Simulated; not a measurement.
InAs: pressure 2.1 GPa

Start from InAs in the zinc blende structure (space group F-43m, No. 216; a = 6.108 Å).

Now apply this change: cell and atoms relaxed at a pressure of 2.1 GPa.

Level of theory: r2SCAN (PAW; 500 eV plane waves; without spin-orbit coupling), earlier PAW set. Γ-centred 9×9×9 mesh, Fermi–Dirac width 0.05 eV.

```tsv
quantity	base	changed	shift
volume per atom	28.49 Å³	27.54 Å³	-0.95 Å³
lattice parameter a	6.108 Å	6.040 Å	-0.068 Å
enthalpy H = E + PV relative to the base's energy	–	+0.37 eV/atom	–
band gap (direct, at Γ)	0.08 eV	0.27 eV	+0.19 eV
```

Final structure:

```
InAs
1.0
    0.00000     3.01999     3.01999
    3.01999     0.00000     3.01999
    3.01999     3.01999     0.00000
As In
1 1
Direct
  0.75000   0.75000   0.75000
  0.00000   0.00000   0.00000
```

Load acts through the strain it causes; cell and atoms are relaxed under it. No phonon test of stability was made. Tetrahedral semiconductors of this kind turn to denser phases somewhere between about 1 and 50 GPa; those were not computed, but InAs is still zinc blende at the pressure used here. A zero or small gap of InAs can be the functional's error rather than a property of the material.
